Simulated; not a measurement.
Structure of liquid or glassy (it is in mid-quench) silicon (Si₄₈) (periodic cell): The frame is taken from the quench, at a set temperature of 1377 K (mean kinetic temperature of the ramp that ends there 1710 K), run with the CHGNet potential and a short-range wall. The volume is set by the preparation, not predicted. It is a model cell: composition and starting density were chosen by hand, and all elements were melted together. Levels lie close to the Fermi energy in this frame, and no moments were tried. The stretch lasted under a few ps.

```yaml
crystal:
  lattice:
    - [9.77324, 0.00000, 0.00000]
    - [0.00000, 9.77324, 0.00000]
    - [0.00000, 0.00000, 9.77324]
  atoms:
    - { symbol: Si, position: [0.11524, 0.29715, 0.93561] }
    - { symbol: Si, position: [0.83200, 0.04996, 0.75363] }
    - { symbol: Si, position: [0.23231, 0.32093, 0.36394] }
    - { symbol: Si, position: [0.02379, 0.01780, 0.38816] }
    - { symbol: Si, position: [0.88341, 0.00233, 0.18585] }
    - { symbol: Si, position: [0.59161, 0.28922, 0.20022] }
    - { symbol: Si, position: [0.83779, 0.59500, 0.51690] }
    - { symbol: Si, position: [0.02597, 0.74096, 0.64815] }
    - { symbol: Si, position: [0.12935, 0.40043, 0.13757] }
    - { symbol: Si, position: [0.22757, 0.92771, 0.68558] }
    - { symbol: Si, position: [0.68083, 0.15856, 0.59904] }
    - { symbol: Si, position: [0.96926, 0.25299, 0.31559] }
    - { symbol: Si, position: [0.17560, 0.54633, 0.91875] }
    - { symbol: Si, position: [0.58604, 0.88918, 0.71653] }
    - { symbol: Si, position: [0.75939, 0.86936, 0.89374] }
    - { symbol: Si, position: [0.08570, 0.06026, 0.83540] }
    - { symbol: Si, position: [0.43156, 0.78547, 0.28398] }
    - { symbol: Si, position: [0.62746, 0.74515, 0.50727] }
    - { symbol: Si, position: [0.71054, 0.49399, 0.72808] }
    - { symbol: Si, position: [0.43958, 0.39697, 0.95935] }
    - { symbol: Si, position: [0.47148, 0.66602, 0.98230] }
    - { symbol: Si, position: [0.51928, 0.53220, 0.24412] }
    - { symbol: Si, position: [0.65165, 0.98241, 0.33580] }
    - { symbol: Si, position: [0.46080, 0.05942, 0.58054] }
    - { symbol: Si, position: [0.69022, 0.10615, 0.94593] }
    - { symbol: Si, position: [0.50609, 0.19490, 0.80808] }
    - { symbol: Si, position: [0.29703, 0.56005, 0.29296] }
    - { symbol: Si, position: [0.10598, 0.34385, 0.55499] }
    - { symbol: Si, position: [0.87692, 0.69355, 0.00898] }
    - { symbol: Si, position: [0.99889, 0.53386, 0.35539] }
    - { symbol: Si, position: [0.75608, 0.64256, 0.22488] }
    - { symbol: Si, position: [0.25589, 0.16589, 0.14215] }
    - { symbol: Si, position: [0.32489, 0.61660, 0.51451] }
    - { symbol: Si, position: [0.78490, 0.41131, 0.26625] }
    - { symbol: Si, position: [0.77923, 0.32880, 0.99679] }
    - { symbol: Si, position: [0.25239, 0.26199, 0.73228] }
    - { symbol: Si, position: [0.84312, 0.91697, 0.55685] }
    - { symbol: Si, position: [0.23957, 0.72191, 0.09313] }
    - { symbol: Si, position: [0.50318, 0.08223, 0.16743] }
    - { symbol: Si, position: [0.52859, 0.48447, 0.49114] }
    - { symbol: Si, position: [0.49768, 0.58030, 0.70943] }
    - { symbol: Si, position: [0.96830, 0.75438, 0.20783] }
    - { symbol: Si, position: [0.19216, 0.83635, 0.46112] }
    - { symbol: Si, position: [0.55585, 0.88060, 0.06494] }
    - { symbol: Si, position: [0.35565, 0.88463, 0.86883] }
    - { symbol: Si, position: [0.75841, 0.37782, 0.50701] }
    - { symbol: Si, position: [0.14738, 0.96481, 0.05761] }
    - { symbol: Si, position: [0.14860, 0.53845, 0.65850] }
```

These are PBE, scalar-relativistic without spin-orbit coupling (plane waves to 420 eV, PAW) values and carry that method's errors. Sampling: one k-point at (1/4, 1/4, 1/4); Fermi-Dirac width 0.1 eV; no spin polarisation. One k-point is coarse where levels lie close to the Fermi energy, as here: forces can move by some tenths of an eV/Å on a denser mesh.

Question: What static pressure (without the ions' kinetic part) does the frame have on this sampling and cutoff?

Answer: -1.12 GPa

Question: Which atoms bear the largest forces, and how large is the r.m.s. force component?

Answer: Si7 (2.44 eV/Å along [-0.01, 0.89, 0.45]), Si28 (2.39 eV/Å along [-0.75, -0.66, -0.05]), Si27 (2.37 eV/Å along [-0.87, -0.28, -0.41]), Si6 (2.30 eV/Å along [-0.04, 0.85, -0.53]), Si45 (2.29 eV/Å along [0.72, -0.19, 0.67]), Si46 (2.22 eV/Å along [-0.28, -0.87, 0.41]), Si42 (2.22 eV/Å along [0.73, 0.42, 0.54]), Si41 (2.11 eV/Å along [-0.65, 0.56, 0.51]). The r.m.s. component is 0.84 eV/Å.
